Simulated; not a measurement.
Base system: Cu₃N (space group Pm-3m, No. 221; a = 3.7649 Å).

The change: cell and atoms relaxed at a pressure of 2.1 GPa.

Levels (PAW): PBEsol (420 eV, no SOC); r2SCAN (500 eV, spin-orbit coupling left out).

The geometry is relaxed with PBEsol.

- PBEsol band gap: zero
- PBEsol pressure: 2.1 GPa
- PBEsol gap character: absent

Problem. What does r2SCAN give at this geometry for the band gap, pressure, hole mass and gap character?

Solution. The band gap becomes 0.12 eV (PBEsol: zero); the pressure grows by 2.5 GPa (2.1 GPa → 4.6 GPa); the hole mass (degenerate bands, along [100]) comes out as 0.11, 0.11, 1.9 mₑ (at R); the gap character becomes indirect, R → M (PBEsol: absent).

Single points use the geometry relaxed with PBEsol. Their cutoffs differ, which shifts pressures a little. Load acts through the strain it causes; cell and atoms are relaxed under it. Masses are band curvatures over ±0.01 Å⁻¹ around the edge. Whether these cells are dynamically stable was not tested. The final runs are not spin-polarised. Gaps under 0.05 eV, about the width of the smearing, are given as zero. The zero or small gap of Cu3N can change with the level of theory.
